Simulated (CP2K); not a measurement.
A self-consistent single point of In (I4/mmm, 1 atom in the cell) with CP2K.

Computed with PBE, GPW, DZVP-MOLOPT-SR-GTH basis, GTH-PBE potentials (GTH_POTENTIALS) run with CP2K.

```
In
1.0
    3.38754     0.00000     0.00000
    0.25076     3.37825     0.00000
   -1.81915    -1.68912     2.30499
In
1
Cartesian
  0.00000   0.00000   0.00000
```

Reference input (self-consistent single point, DFT PBE, GPW, DZVP-MOLOPT-SR-GTH basis, GTH-PBE potentials (GTH_POTENTIALS)): CUTOFF = 500 Ry; REL_CUTOFF = 50 Ry; SMEAR/METHOD = FERMI_DIRAC; ELECTRONIC_TEMPERATURE = 1160.45 K; KPOINTS/SCHEME = MONKHORST-PACK 7 7 7; XC_FUNCTIONAL = PBE; In/BASIS_SET = DZVP-MOLOPT-SR-GTH; In/POTENTIAL = GTH-PBE-q13; METHOD = GPW; EPS_DEFAULT = 1e-11; NGRIDS = 5; SCF_GUESS = ATOMIC. This run's input differs from it in these lines:

```diff
@@ -35,4 +35,4 @@
       &SMEAR ON
-        METHOD FERMI_DIRAC
-        ELECTRONIC_TEMPERATURE [K] 1160.45
+        METHOD GAUSSIAN
+        SIGMA [eV] 0.02
       &END SMEAR
@@ -40,3 +40,4 @@
     &KPOINTS
-      SCHEME MONKHORST-PACK 7 7 7
+      SCHEME MONKHORST-PACK 12 12 12
+      GAMMA_CENTERED T
     &END KPOINTS
```

Output (repeated stretches shortened):

```
 SCF WAVEFUNCTION OPTIMIZATION

  Step     Update method      Time    Convergence         Total energy    Change
     1 NoMix/Diag. 0.30E+00      -     0.93573374       -56.3797422372 -5.64E+01
     2 Broy./Diag. 0.30E+00      -     0.00947037       -56.4466232101 -6.69E-02
     3 Broy./Diag. 0.30E+00      -     0.02634656       -56.3567991001  8.98E-02
     4 Broy./Diag. 0.30E+00      -     0.00331318       -56.3057932192  5.10E-02
     5 Broy./Diag. 0.30E+00      -     0.00046327       -56.3143216859 -8.53E-03
     6 Broy./Diag. 0.30E+00      -     0.00004995       -56.3152614525 -9.40E-04
     7 Broy./Diag. 0.30E+00      -     0.00002130       -56.3151469184  1.15E-04
     8 Broy./Diag. 0.30E+00      -     0.00004003       -56.3150856011  6.13E-05
     9 Broy./Diag. 0.30E+00      -     0.00000052       -56.3150772998  8.30E-06
  *** SCF run converged in     9 steps ***

  Overlap energy of the core charge distribution:               0.00000000000001
  Self energy of the core charge distribution:                -89.95098077318002
  Core Hamiltonian energy:                                     28.11604106241961
  Hartree energy:                                              12.95312186506568
  Exchange-correlation energy:                                 -7.43325652845313
  Smearing free energy correction:                             -0.00000292561149
  Fermi energy:                                                 0.25091182306411

  Total energy:                                               -56.31507729977184
  Total energy (extrapolated to sigma->0):                    -56.31507583696609

   [... lines left out ...]

 STRESS| Analytical stress tensor [bar]
 STRESS|                        x                   y                   z
 STRESS|      x        2.14634809982E+04   2.49983145398E+03   2.79289164710E-01
 STRESS|      y        2.49983145398E+03   2.10922728536E+04   1.74036610209E-01
 STRESS|      z        2.79289164710E-01   1.74036610209E-01   1.87716530000E+04
 STRESS| 1/3 Trace                                             2.04424689506E+04
```

The run converged in 9 iterations. Against the reference run the free energy hardly moves (within 1 meV/atom) and the pressure goes from 1.63 to 2.04 GPa.

The starting cell has typed, rounded lattice constants, without a prior relaxation at this level. Its lattice was rescaled by up to half a per cent. Values carry the incompleteness of an atom-centred basis.

Cost on one core of a shared machine: roughly 70 s.
